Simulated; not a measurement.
The reference is AlP in the zinc blende structure (space group F-43m, No. 216; a = 5.4703 Å). Axes: x, y, z lie along the cube axes.

One thing is altered: tensile biaxial strain of 3.69 % in the plane normal to [111], as in epitaxy on a mismatched substrate; the out-of-plane cell vector and the atoms relax.

Levels (PAW, earlier PAW set): PBEsol (420 eV, spin-orbit coupling left out); r2SCAN (500 eV, scalar-relativistic without spin-orbit coupling); HSE06 (420 eV, without spin-orbit coupling); PBEsol+SOC (420 eV, spin-orbit coupling included); HSE06+SOC (420 eV, with spin-orbit coupling).

One geometry, relaxed with PBEsol, under each level:

The valence-band top lists the three highest levels at Γ (Kramers pairs under SOC), from the VBM.

```json
[
 {"level": "PBEsol", "band gap": "1.22 eV", "lowest conduction level above the VBM at special points": "F 1.22 eV; T 1.80 eV; S₀ 2.28 eV; S₂ 2.28 eV", "valence-band top at Γ": "0.00, -0.37, -0.37 eV", "hole mass": "0.14 mₑ out of plane, 0.96 mₑ in plane (at Γ)", "pressure": "-4.12 GPa"},
 {"level": "r2SCAN", "band gap": "1.65 eV", "lowest conduction level above the VBM at special points": "F 1.65 eV; T 2.33 eV; S₀ 2.75 eV; S₂ 2.75 eV", "valence-band top at Γ": "–", "hole mass": "0.16 mₑ out of plane, 0.95 mₑ in plane (at Γ)", "pressure": "-3.96 GPa"},
 {"level": "HSE06", "band gap": "2.03 eV", "lowest conduction level above the VBM at special points": "F 2.03 eV; T 2.68 eV; S₀ 3.14 eV; Γ 3.30 eV", "valence-band top at Γ": "–", "hole mass": "–", "pressure": "–"},
 {"level": "PBEsol+SOC", "band gap": "1.22 eV", "lowest conduction level above the VBM at special points": "F 1.22 eV; T 1.80 eV; S₀ 2.28 eV; S₂ 2.28 eV", "valence-band top at Γ": "0.00, -0.36, -0.40 eV", "hole mass": "0.14 mₑ out of plane, 0.94 mₑ in plane (at Γ)", "pressure": "-4.12 GPa"},
 {"level": "HSE06+SOC", "band gap": "2.02 eV", "lowest conduction level above the VBM at special points": "F 2.02 eV; T 2.67 eV; S₀ 3.14 eV; Γ 3.29 eV", "valence-band top at Γ": "0.00, -0.37, -0.41 eV", "hole mass": "–", "pressure": "–"}
]
```

Single points use the geometry relaxed with PBEsol. Their cutoffs differ, which shifts pressures a little. HSE06 was sampled on its mesh, a few special points and the semilocal edge points, so its gap is an upper bound. The spin-orbit shifts are approximate. Effective masses come from finite differences of ±0.01 Å⁻¹. Stability against distortions was not tested. Labels are those of the standard path for the cell's own space group.
